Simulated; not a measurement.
Start of a relaxation of TiSe2 on HfS2 (HfS2 octahedral (1T); TiSe2 octahedral (1T); facing atoms over hollows or bridges; layers strained to one cell):

```xyz
6
Lattice="3.6177 0.0000 0.0000 -1.8089 3.1330 0.0000 0.0000 0.0000 27.1000" Properties=species:S:1:pos:R:3 pbc="T T T"
S      1.8089     1.0443     9.0000
Hf     0.0000     0.0000    10.4500
S      0.0000     2.0887    11.9000
Se     1.8089     1.0443    15.0000
Ti     0.0000     2.0887    16.5500
Se     0.0000     0.0000    18.1000
```

Level of theory: PBE+D3(BJ) (plane waves to 420 eV, PAW). No spin–orbit coupling; the runs are not spin-polarised. Its k-point mesh 15×15×1, Fermi–Dirac width 0.05 eV. A dipole correction is on.

Held fixed: the whole cell; free forces relaxed under 0.012 eV/Å.

Task: What does it relax into, and how much energy is released?

Result: The energy falls by 0.025 eV, and the end has space group P3m1, which the start had and the run cannot lower; the largest move of an atom within the cell is 0.137 Å (Se6).

```xyz
6
Lattice="3.6177 0.0000 0.0000 -1.8089 3.1330 0.0000 0.0000 0.0000 27.1000" Properties=species:S:1:pos:R:3 pbc="T T T"
S      1.8089     1.0443     9.0875
Hf     0.0000     0.0000    10.5421
S      0.0000     2.0887    11.9957
Se     1.8089     1.0443    14.9570
Ti     0.0000     2.0887    16.4549
Se     0.0000     0.0000    17.9628
```
